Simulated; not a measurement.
A 16-atom cell of (Ga,In)As started in the zinc blende structure, site fractions Ga 0.625, In 0.375, short-range order -0.07 in the first shell of the mixed sites (0 is random, a negative value favours unlike neighbours), space group R3m at the end, an ordered arrangement that its symmetry holds. The mixed sublattice has 8 sites.

The mixing enthalpy is taken against the end members in the zinc blende type, relaxed in the same cell and mesh.

Values marked by level come from PBE (plane waves to 420 eV, PAW); HSE06 (plane waves to 420 eV, PAW). Geometries and values that name no level are of the first. No spin–orbit coupling; PBE gaps are too small against experiment. Its k-point mesh 4×4×4, Fermi–Dirac width 0.01 eV. HSE06 ran on meshes of its own (3×3×3); its edges and gaps are taken over the mesh and over extra points off it, mostly where PBE has its edges.

| cell | energy at zero smearing (eV) |
|---|---|
| GaAs | -69118.845 |
| InAs | -83635.726 |
| Ga5In3As8 | -74562.258 |

Q: Work out the mixing enthalpy per mixed site and the interaction parameter Ω of a regular solution.

A: With x = 3/8 of the second end member, ΔH = [-74562.258 − 5/8 × (-69118.845) − 3/8 × (-83635.726)] / 8 = 52 meV against the separate end members. Ω = ΔH / x(1 − x) = 223 meV.
